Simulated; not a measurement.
Start from Mg$_{2}$Sn (space group Fm-3m, No. 225; a = 6.7456 Å).

Method: PBEsol (plane waves to 420 eV, PAW, no spin-orbit coupling), earlier PAW set.

For the base:

| Property | Result |
|---|---|
| Lattice parameter a | 674.6 pm |
| Band gap | zero |

Modification: a hydrostatic pressure of 30 GPa.

How does this affect the lattice parameter a?

The lattice parameter a drops by 72.34 pm to 602.2 pm.

Predict the new band gap.

The band gap remains zero.

Load acts through the strain it causes; cell and atoms are relaxed under it. No phonon test of stability was made. Competing high-pressure phases were not computed.

The program is a quantum-chemistry and plane-wave code.
